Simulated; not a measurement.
# LiH, element substitutions

The reference is LiH in the rock salt structure (space group Fm-3m, No. 225).

```
CELL_PARAMETERS angstrom
      0.00000     1.99009     1.99009
      1.99009     0.00000     1.99009
      1.99009     1.99009     0.00000
ATOMIC_POSITIONS crystal
  Li 0.00000 0.00000 0.00000
  H  0.50000 0.50000 0.50000
```

Each row replaces one element on all its sites; cell and atoms are relaxed.

All numbers come from PBEsol, spin-orbit coupling left out, earlier PAW set.

```
case     band gap      density
-------  --------  -----------
base      2.73 eV   0.84 g/cm³
H → Re       zero  13.50 g/cm³
Li → Na       ___   1.45 g/cm³
Li → B       zero          ___
H → Na       zero   0.84 g/cm³
```

### Question
Some entries are withheld; estimate them.

### Answer

- Li → Na, band gap: 3.61 eV
- Li → B, density: 2.00 g/cm³

No phonon test of stability was made. As relaxed here, LiRe, BH and NaLi are hypothetical phases, not in the database extracts checked. All final runs are without spin polarisation.
